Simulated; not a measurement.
Defect migration in spinel MgAl2O4: O vacancy, charge state +2. The step: a nearby O atom hops onto the vacant site; the atom moves 2.85 Å along (0.25, 0.25, -0.03) of the unit cell; the moving atom starts with neighbours Al at 1.89, Al at 1.94, Al at 1.95; Mg at 1.96 Å and ends with Al at 1.89, Al at 1.94, Al at 1.95; Mg at 1.96 Å. DFT values are from the program (plane-wave PAW, 420 eV unless said) in a cell of 56 host sites, spin-restricted, static, with no finite-size correction. The charge state is imposed; whether it is stable for some Fermi level was not computed. Forms of the defect that were not tried may lie lower. For the PBE band: the check of the saddle point's order was inconclusive, and it lies on a symmetry element of the cell, where a band can be held.

```csv
Level,Forward barrier (eV),Cost of the band or of the saddle's single point
"CHGNet universal potential (has no charge state), its own band",0.83,-
"PBE, the Γ point alone, band relaxed",0.96,around 5 core-minutes (rough)
"PBE, a 2×2×2 k-point mesh shifted by half a step, same geometries",0.98,very roughly 30 core-seconds
"r2SCAN at 500 eV, the Γ point alone, same geometries",___,very roughly 17 core-seconds
```

Q: Some entries are withheld; supply them.

A: 
- r2SCAN at 500 eV, the Γ point alone, same geometries, Forward barrier (eV): 1.06

The program is a quantum-chemistry and plane-wave code.
